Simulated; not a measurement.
The reference is FeCo in the CsCl type structure (space group Pm-3m, No. 221; ferromagnetic; relaxed with 0.1 eV smearing).

```xyz
2
Lattice="2.8372 0.0000 0.0000 0.0000 2.8372 0.0000 0.0000 0.0000 2.8372" Properties=species:S:1:pos:R:3 pbc="T T T"
Fe     0.0000     0.0000     0.0000
Co     1.4186     1.4186     1.4186
```

Cartesian axes are those of the cell as printed.

All numbers come from r2SCAN (plane waves to 500 eV, PAW, spin-orbit coupling left out).

Base values:

| Quantity | Value |
|---|---|
| Shortest interatomic distance | 2.457 Å |

Modification: tensile biaxial strain of 0.87 % in the plane normal to [111], as in epitaxy on a mismatched substrate; the out-of-plane cell vector and the atoms relax.

Question: What does the calculation give for the shortest interatomic distance after the change?

Answer: The shortest interatomic distance falls by 0.010 Å to 2.447 Å.

Question: What happens to the in-plane stress?

Answer: The mean in-plane stress (compression positive) is -3.8 GPa.

The magnetic state is the one reached from the starting moments; the real material's order can differ, and small cells can't hold many antiferromagnetic ones. Stability against distortions was not tested.

The program is a first-principles code.
